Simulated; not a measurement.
Where the default PAW files enter, the runs use the earlier of the program's two default sets.

**Evanescent states of GaSe (P6_3/mmc, 8 atoms a cell, 24.5 Å³ an atom) along the normal of (111)**

All values below come from PBEsol (plane waves, PAW).

The gap is the functional's own. No spin-orbit coupling. Mid-gap values are interpolated on the energy grid.

Energies count from the valence-band top; κ is the least over a 6×2 mesh across the current.

```csv
E (eV),κ (1/Å),where
0.03,0.086,Γ
0.09,0.105,Γ
0.15,0.106,Γ
0.21,(withheld),Γ
0.27,(withheld),Γ
0.33,(withheld),Γ
0.39,(withheld),Γ
0.45,0.086,Γ
0.51,(withheld),Γ
0.57,(withheld),Γ
0.63,0.059,Γ
0.69,0.044,Γ
0.75,0.017,Γ
```

Q: Complete the blanks.

A: 
- 0.21, κ (1/Å): 0.104
- 0.27, κ (1/Å): 0.101
- 0.33, κ (1/Å): 0.097
- 0.39, κ (1/Å): 0.092
- 0.51, κ (1/Å): 0.079
- 0.57, κ (1/Å): 0.070
